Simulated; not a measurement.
A 65-atom cell of Na interstitial in zinc-blende ZnSe, charge +1, off equilibrium (a step of a relaxation). All values below come from PBE, PAW (plane waves to 420 eV). 2×2×2 shifted k-points, no spin polarisation. The relaxation began from host sites, with small random moves. Other starts of this defect can end lower.

```
65
Lattice="11.469 0.000 0.000 0.000 0.000 -11.469 0.000 11.469 0.000" Properties=species:S:1:pos:R:3 pbc="T T T"
Zn     0.018     0.009     0.057
Zn    -0.023     2.843    -2.917
Zn     2.885     2.897     0.049
Zn     2.875    -0.056    -2.887
Se     1.395     4.292    -1.389
Se     1.435     1.412    -4.357
Se     4.309     1.444    -1.492
Se     4.304     4.306    -4.294
Zn    -0.007     5.732     0.005
Zn     0.000     8.610    -2.871
Zn     2.868     8.596    -0.007
Zn     2.863     5.740    -2.872
Se     1.425     9.985    -1.465
Se     1.430     7.161    -4.304
Se     4.298     7.164    -1.426
Se     4.303    10.033    -4.309
Zn    -0.004     0.002    -5.742
Zn     0.008     2.866    -8.598
Zn     2.872     2.873    -5.740
Zn     2.865    -0.003    -8.610
Se     1.442     4.298    -7.170
Se     1.397     1.419   -10.080
Se     4.303     1.427    -7.174
Se     4.294     4.298   -10.030
Zn    -0.003     5.726    -5.736
Zn     0.008     8.602    -8.598
Zn     2.875     8.604    -5.739
Zn     2.858     5.734    -8.602
Se     1.439    10.032    -7.162
Se     1.441     7.173   -10.033
Se     4.295     7.174    -7.171
Se     4.295    10.030   -10.039
Zn     5.730     0.001     0.008
Zn     5.740     2.862    -2.872
Zn     8.596     2.871    -0.005
Zn     8.599    -0.001    -2.859
Se     7.172     4.302    -1.442
Se     7.166     1.431    -4.309
Se    10.020     1.484    -1.404
Se    10.035     4.309    -4.297
Zn     5.743     5.733     0.002
Zn     5.733     8.600    -2.859
Zn     8.602     8.595    -0.006
Zn     8.599     5.727    -2.872
Se     7.171    10.032    -1.441
Se     7.162     7.161    -4.299
Se    10.038     7.160    -1.431
Se    10.042    10.039    -4.306
Zn     5.740     0.004    -5.740
Zn     5.739     2.866    -8.609
Zn     8.596     2.861    -5.731
Zn     8.597    -0.004    -8.595
Se     7.166     4.295    -7.162
Se     7.170     1.427   -10.029
Se    10.029     1.427    -7.167
Se    10.043     4.296   -10.033
Zn     5.735     5.729    -5.741
Zn     5.742     8.607    -8.601
Zn     8.607     8.600    -5.728
Zn     8.601     5.742    -8.607
Se     7.168    10.043    -7.172
Se     7.160     7.171   -10.034
Se    10.037     7.171    -7.160
Se    10.035    10.027   -10.032
Na     1.384     1.424    -1.466
```

### Question
Which atoms (counted from 1) feel the largest forces, and how much energy is released by the end of this relaxation?

### Answer

```csv
atom,Fx,Fy,Fz,size (eV/Å)
Zn1,-1.16,-1.18,0.43,1.71
Zn2,-0.76,0.99,-0.78,1.47
Zn4,0.72,-0.60,-0.75,1.20
Zn3,0.63,0.50,0.34,0.87
Se22,0.48,0.21,0.57,0.78
Se39,0.06,-0.49,-0.24,0.55
```
Relaxation lowers the energy by 0.65 eV.
